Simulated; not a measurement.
Consider a (111) superlattice of 4 double layers of MgS and 5 of MgSe (both in the zinc blende type), in-plane lattice that of MgS; the cell holds Mg9S4Se5 (MgS and MgSe held in this type, which need not be the stable form). Offsets are the edge of MgSe less that of MgS. Slopes are taken along the normal, in the direction from Mg to the anion bonded to it along that normal.

Levels used, each named beside its values: PBE (plane waves to 420 eV, PAW); HSE06 (plane waves to 420 eV, PAW). Geometries and values that name no level are of the first. Spin–orbit coupling is left out; PBE gaps are too small against experiment. Its k-point mesh 9×9×1, Fermi–Dirac width 0.01 eV. HSE06 ran on meshes of its own (6×6×2); its edges and gaps are taken over the mesh and over extra points off it, mostly where PBE has its edges.

Task: Predict its period, PBE gap, the slopes of the mean potential energy in both layers and the valence offset.

Result: 
```
Property                                                                                 Value
-----------------------------------------------------------------------  ---------------------
period                                                                                 31.14 Å
in-plane lattice vector                                                                4.029 Å
strain of bulk MgSe held on this lattice, in plane and along the normal  -4.95 %, then +3.80 %
PBE gap of the superlattice over the mesh and listed points off it                     2.42 eV
slope of the mean potential energy in MgS                                       +2.5 MV/cm × e
slope of the mean potential energy in MgSe                                      -1.8 MV/cm × e
valence offset, MgSe less MgS (PBE)                                                   +0.91 eV
valence offset, MgSe less MgS (HSE06 edges on the PBE line-up)                        +1.00 eV
```
